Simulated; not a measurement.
A self-consistent single point of a (110) slab of GaN (cut from a parent of space group no. 216; 12 atoms in the cell) with the unnamed code.

Method: PBE (plane waves, PAW; the unnamed code).

```
CELL_PARAMETERS angstrom
      4.49740     0.00000     0.00000
      0.00000     3.18014     0.00000
      0.00000     0.00000    21.95030
ATOMIC_POSITIONS crystal
  Ga 0.00000 0.75000 0.39134
  Ga 0.50000 0.25000 0.31890
  Ga 0.00000 0.75000 0.53622
  Ga 0.50000 0.25000 0.46378
  Ga 0.00000 0.75000 0.68110
  Ga 0.50000 0.25000 0.60866
  N  0.25000 0.75000 0.31890
  N  0.75000 0.25000 0.39134
  N  0.25000 0.75000 0.46378
  N  0.75000 0.25000 0.53622
  N  0.25000 0.75000 0.60866
  N  0.75000 0.25000 0.68110
```

Reference input (self-consistent single point, DFT, PBE, plane waves, default PAW files): basis.ecutwfc = 420 eV; kpoints.mp_grid.grid = 3 5 1; hamiltonian.xc = pbe; hamiltonian.pseudopotentials = {kind: paw} (the program's default PAW files); scf.occupations.method = fermi_dirac; scf.occupations.width = 0.02 eV. This run's input differs from it in these lines:

Unnamed-code input:
```diff
@@ -20,3 +20,3 @@
 basis:
-  ecutwfc: 420.0
+  ecutwfc: 840.0
 kpoints:
```

Output (repeated stretches shortened):

```
SCF iter   1: F=—  HF=-25003.493558 eV  |F-HF|=—  |Δ(HF+E_count)|=         —  Δρ=2.33e-3  dr2=1.85e-2  ethr=1.77e-3  ⟨swp⟩=7.0  Hψ=1870  notcnv=0  defer=5
all-band conjugate gradients solve this SCF's bands
preconditioner: auto → Resta (q_TF=auto, 2.284 Å⁻¹)
SCF iter   2: F=—  HF=-25003.489536 eV  |F-HF|=—  |Δ(HF+E_count)|=   4.02e-3  Δρ=1.39e-3  dr2=4.36e-3  ethr=1.72e-5  ⟨swp⟩=3.0  Hψ=877  notcnv=0  defer=28
   [... lines left out ...]
SCF iter   5: F=—  HF=-25003.489850 eV  |F-HF|=—  |Δ(HF+E_count)|=   1.10e-4  Δρ=6.79e-5  dr2=1.09e-5  ethr=4.09e-8  ⟨swp⟩=2.0  Hψ=727  notcnv=0  defer=28
SCF iter   6: F=—  HF=-25003.489854 eV  |F-HF|=—  |Δ(HF+E_count)|=   3.44e-6  Δρ=1.95e-5  dr2=1.01e-6  ethr=1.01e-8  ⟨swp⟩=2.0  Hψ=676  notcnv=0  defer=28
SCF iter   7: F=—  HF=-25003.489855 eV  |F-HF|=—  |Δ(HF+E_count)|=   9.52e-7  Δρ=5.92e-6  dr2=8.42e-8  ethr=9.26e-11  ⟨swp⟩=13.5  Hψ=2657  notcnv=0
SCF iter   8: F=-25003.489855 eV  HF=-25003.489855 eV  |F-HF|=9.17e-9  |Δ(HF+E_count)|=   4.78e-8  Δρ=3.04e-6  dr2=2.25e-8  ethr=7.80e-11  ⟨swp⟩=7.0  Hψ=1901  notcnv=0
SCF 1 converged in 8 iterations: F = -25003.489855 eV  dr2 = 2.25e-8
Free energy (F): -25003.489855 eV
Internal energy: -25003.489855 eV  (E = F + TS)
E sigma→0 (E₀):  -25003.489855 eV
Fermi energy:    1.739269 eV
--- Forces (eV/Å), atoms counted from 1 ---
  atom   1  Ga     0.40543631    -0.00000000    -0.51847830
  atom   2  Ga    -2.32550258     0.00000000     1.16923549
  atom   3  Ga    -0.20358382     0.00000000    -0.04810542
  atom   4  Ga    -0.20358382     0.00000000     0.04810542
  atom   5  Ga    -2.32550258     0.00000000    -1.16923549
  atom   6  Ga     0.40543631    -0.00000000     0.51847830
  atom   7  N      1.41428091    -0.00000000    -0.97464171
  atom   8  N      0.64100412    -0.00000000    -0.48068591
  atom   9  N      0.06837391    -0.00000000     0.34763459
   [... lines left out ...]
  atom  12  N      1.41428091    -0.00000000     0.97464171
--- Stress (GPa, compression-positive) ---
       -0.524807      -0.000000       0.000000
       -0.000000       0.836163       0.000000
        0.000000       0.000000       1.321685
  P = ⅓ Tr σ = 0.5443 GPa (5.443 kbar)
  The stress holds the Pulay correction. Without it, at fixed plane waves, as pw.x and ABINIT print it: P = 0.5412 GPa
```

The run converged in 8 iterations. Against the reference run the free energy drops by 3.9 meV/atom, the largest force hardly changes (2.602 to 2.603 eV/Å) and the gap on the mesh hardly changes (0.804 to 0.805 eV).

The starting cell has typed, rounded lattice constants, without a prior relaxation at this level. The slab is cut from that crystal, and its faces are unrelaxed. Its lattice was rescaled by up to half a per cent. Spin polarisation is off, though cut faces can carry moments; a gap of a slab can lie between surface states. Forces in this geometry exceed 1 eV/Å.

Cost on one core of a shared machine: roughly 50 s.
